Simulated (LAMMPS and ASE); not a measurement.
Interatomic potentials scored against PBE on 5 thermal frames of Mo (bcc), 54 atoms, from DFT MD at 300 K and 7 GPa (started from the crystal; by its diffusion the run was solid).

Reference: DFT, PBE, plane waves, the unnamed code's default PAW set, run with the unnamed code at one k-point, whose own sampling error enters the misses (most for metals); rms force 0.57 eV/Å, static pressure 6.6 GPa, which carries the basis error of a finite cutoff. Potentials ran in LAMMPS and ASE. The MPtrj networks were trained on PBE and PBE+U, and their training set holds relaxations of crystals, many of these compositions among them. Potentials trained on another functional, or fitted to measurement, also carry the gap between that and the reference.

- SNAP Mo_Zuo_JPCA2020.snap: classical MD, LAMMPS pair style snap, file Mo_Zuo_JPCA2020.snap
- SNAP Mo_Chen_PRM2017.snap: classical MD, LAMMPS pair style snap, file Mo_Chen_PRM2017.snap
- fitted Lennard-Jones: Lennard-Jones 12-6 pair potential, with sigma and epsilon fitted to these very forces
- MoS.rebomos: classical MD, LAMMPS pair style rebomos, file MoS.rebomos (outside the ground it was made for)
- CHGNet r2SCAN: CHGNet transfer-learned on r2SCAN data
- SevenNet-l3i5: SevenNet-l3i5, trained on MPtrj
- MEAM library.meam-Mo: classical MD, LAMMPS pair style meam, file library.meam (library.meam-Mo)
- MEAM MoCoNiVFeAlCr_2nn.meam: classical MD, LAMMPS pair style meam, file MoCoNiVFeAlCr_2nn.meam
- SNAP Mo_Zuo_JPCA2020.quadratic.snap: classical MD, LAMMPS pair style snap, file Mo_Zuo_JPCA2020.quadratic.snap
- CHGNet 0.3.0: CHGNet 0.3.0, trained on MPtrj (PBE and PBE+U)
- SevenNet-0: SevenNet-0, trained on MPtrj

Problem. Which of these can stand in for the reference forces here, and which do worse than predicting no force at all?

Solution. Best of all: SNAP Mo_Zuo_JPCA2020.snap, 26 % of the rms force. Best of those that run as cheap classical or fitted potentials: SNAP Mo_Zuo_JPCA2020.snap, 26 %. Within 20 %: none. Worse than zero force: MEAM MoCoNiVFeAlCr_2nn.meam. All, as per cent of the rms force: SNAP Mo_Zuo_JPCA2020.snap 26, SNAP Mo_Zuo_JPCA2020.quadratic.snap 27, SNAP Mo_Chen_PRM2017.snap 36, MEAM library.meam-Mo 40, MoS.rebomos 45, SevenNet-l3i5 46, fitted Lennard-Jones 55, CHGNet 0.3.0 57, SevenNet-0 59, CHGNet r2SCAN 71, MEAM MoCoNiVFeAlCr_2nn.meam 104.

Caution: the potential MEAM library.meam-Mo is a first-neighbour MEAM set with a 4 Å cutoff, used here without a parameter file and away from the static properties it was fitted to.
